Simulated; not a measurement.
## Effect of uniaxial strain ε_zz = −1.00 % on GaP

Base system: GaP in the zinc blende structure (space group F-43m, No. 216; a = 5.439 Å). Axes: x, y, z lie along the cube axes.

Perturbation: uniaxial strain ε_zz = −1.00 %, all other strain components held at zero, atoms relaxed at fixed cell.

Computed with Kohn–Sham DFT with the PBEsol functional, run with PAW and 420 eV plane waves, scalar-relativistic without spin-orbit coupling. Settings: 11×11×11 k-points, 0.05 eV Fermi–Dirac smearing.

- Shortest interatomic distance = 4.435 bohr (base 4.450 bohr)
- Energy relative to the base (free energy F) = +0.8 meV/atom
- Pressure (mean of the normal stresses, compression positive) = 0.87 GPa (base 0.00 GPa)
- Band gap = 1.34 eV (base 1.45 eV)
- Gap character = indirect, Γ → Γ–M (87 % along)
- Electron mass = 1.1 mₑ along k, 0.23 mₑ across (off the special points) (base 1.2 mₑ along k, 0.23 mₑ across (off the special points))
- Hole mass = 0.11 mₑ along z, 0.36 mₑ across (at Γ)
- Valence-band top at Γ (three highest levels, from the VBM) = 0.00, -0.06, -0.06 eV (base 0.00, 0.00, 0.00 eV)
- Stress (xx, yy, zz, yz, xz, xy; compression positive) = (0.62, 0.62, 1.36, 0.00, 0.00, 0.00) GPa

Cost of the whole job for the changed cell (relaxation, final SCF and bands): roughly 13 core-seconds.

Masses are band curvatures over ±0.01 Å⁻¹ around the edge. Along k means along the line from Γ to the band edge. No phonon test of stability was made. Labels are those of the standard path for the cell's own space group.
